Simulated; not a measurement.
MgB2: response to strain

Start from MgB2 (space group P6/mmm, No. 191; a = 3.064 Å, c = 3.498 Å; relaxed with 0.1 eV smearing). Axes: x lies along a and z along c of the hexagonal cell.

Strains are applied to the cell and any free atomic positions relax.

Computed with PBEsol (PAW, spin-orbit coupling left out).

Notes on the quantities. pressure: mean of the normal stresses, compression positive; energy relative to the base: free energy F.

```csv
case,volume per atom,pressure,energy relative to the base
base,9.48 Å³,0.0 GPa,0 meV/atom
uniaxial strain ε_zz = −3.00 %,9.19 Å³,3.7 GPa,+7.3 meV/atom
uniaxial strain ε_zz = −2.00 %,9.29 Å³,?,+3.2 meV/atom
uniaxial strain ε_zz = −0.50 %,9.43 Å³,?,+0.2 meV/atom
uniaxial strain ε_zz = +0.50 %,9.53 Å³,-0.6 GPa,+0.2 meV/atom
uniaxial strain ε_zz = +1.00 %,9.57 Å³,-1.1 GPa,+0.8 meV/atom
uniaxial strain ε_zz = +1.50 %,9.62 Å³,?,+1.8 meV/atom
uniaxial strain ε_zz = +2.00 %,9.67 Å³,-2.1 GPa,+3.1 meV/atom
uniaxial strain ε_zz = +2.50 %,9.72 Å³,-2.6 GPa,+4.8 meV/atom
uniaxial strain ε_zz = +3.00 %,9.76 Å³,-3.1 GPa,+6.9 meV/atom
```

Task: Some entries are withheld; estimate them.

Result: 
- uniaxial strain ε_zz = −2.00 %, pressure: 2.4 GPa
- uniaxial strain ε_zz = −0.50 %, pressure: 0.6 GPa
- uniaxial strain ε_zz = +1.50 %, pressure: -1.6 GPa

Whether these cells are dynamically stable was not tested. The final runs are not spin-polarised.
